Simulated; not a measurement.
S on the 1x1 (111) surface of fcc Ag, one in a 2x2 cell, started at the site 'hollow Ag-Ag-Ag over Ag at depth 2.4 Å'

All values below come from PBE (plane waves to 420 eV, PAW).

Slab: 17 atoms, 7.1 Å thick at the start under the adsorbate (thin: gaps and levels are the slab's own); k 6x6x1, smearing 0.1 eV, dipole-corrected; 8 atoms held, the rest relaxed; symmetry of the start imposed; spin-polarised, no spin-orbit, no U, no dispersion correction. The starting moment vanished. At the end it is bonded to 3 Ag. In PBE this state lies 0.08 eV over the lowest of the starts that converged ('hollow Ag-Ag-Ag over Ag at depth 4.7 Å').

```
Quantity                                                                                                                   Value
--------------------------------------------------------------------------------------  ----------------------------------------
adsorption energy against ⅛ S8(g)                                                                                       -0.44 eV
work function of the top face                                                                                            5.62 eV
change of the work function                                                                                              1.18 eV
change of the step from the bottom to the top vacuum level, against the clean slab                                       1.16 eV
energy released by relaxation                                                                                            0.13 eV
height of the binding atom over the mean of the host atoms within 0.3 Å of the top one                                   1.725 Å
magnetic moment of the cell                                                                                              0.00 μB
nearest host atoms of the binding atom                                                  Ag at 2.44 Å, Ag at 2.44 Å, Ag at 2.44 Å
largest move of a host atom                                                                                               0.06 Å
cost                                                                                       some 638 CPU-seconds (a rough figure)
```

A negative adsorption energy means that the adsorbate is more stable on the surface than in its reference.
